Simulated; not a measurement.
Consider Zr in the hcp (Mg type) structure (space group P6_3/mmc, No. 194; a = 3.182 Å, c = 5.124 Å; relaxed with 0.1 eV smearing). Axes: x lies along a and z along c of the hexagonal cell.

Computed with PBEsol, PAW, 420 eV (scalar-relativistic without spin-orbit coupling).

For the base:

| Property | Result |
|---|---|
| Shortest interatomic distance | 3.153 Å |
| Pressure | 0.0 GPa |

Now apply this change: uniaxial strain ε_zz = −3.00 %, all other strain components held at zero; the atoms relax in the strained cell.

Problem. Predict the new shortest interatomic distance.

Solution. The shortest interatomic distance shrinks by 0.0621 Å (3.153 Å → 3.090 Å).

Problem. What happens to the energy relative to the base?

Solution. The energy goes up by 11 meV/atom.

Problem. What happens to the pressure?

Solution. The pressure (mean of the normal stresses, compression positive) goes from zero to 3.4 GPa.

Stability against distortions was not tested. All final runs are without spin polarisation.
